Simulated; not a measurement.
rock salt GaN, (001) cell, strained to MgO (GaN held in this type, which need not be the stable form; held in plane at the lattice of MgO): strain -0.34 and -0.34 % in plane, +0.34 % along the normal after relaxing.

```xyz
4
Lattice="3.0078 0.0000 0.0000 0.0000 3.0078 0.0000 0.0000 0.0000 4.2829" Properties=species:S:1:pos:R:3 pbc="T T T"
Ga     0.0000     0.0000     0.0000
N      1.5039     1.5039     0.0000
Ga     1.5039     1.5039     2.1414
N      0.0000     0.0000     2.1414
```

Methods: PBE (plane waves to 420 eV, PAW); PBE with spin-orbit coupling (plane waves to 420 eV, PAW); HSE06 (plane waves to 420 eV, PAW); HSE06 with spin-orbit coupling (plane waves to 420 eV, PAW). Geometries and values that name no level are of the first. Values not marked SOC have no spin–orbit coupling; PBE gaps are too small against experiment. Its k-point mesh 10×10×7, Fermi–Dirac width 0.01 eV. HSE06 ran on meshes of its own (7×7×5, 6×6×4); its edges and gaps are taken over the mesh and over extra points off it, mostly where PBE has its edges.

All levels ran on one geometry.

| level | mesh | gap (eV) | valence edge over the mean potential (eV) | conduction edge (eV) |
|---|---|---|---|---|
| PBE | 10×10×7 | 0.40 | 6.51 | 6.91 |
| HSE06 | 7×7×5 | ? | ? | ? |
| PBE+SOC | 10×10×7 | 0.40 | 6.51 | 6.91 |
| HSE06+SOC | 6×6×4 | ? | ? | ? |

Question: What belongs in the gaps?

Answer: 
- HSE06, gap (eV): 1.62
- HSE06, valence edge over the mean potential (eV): 5.75
- HSE06, conduction edge (eV): 7.37
- HSE06+SOC, gap (eV): 1.62
- HSE06+SOC, valence edge over the mean potential (eV): 5.75
- HSE06+SOC, conduction edge (eV): 7.37
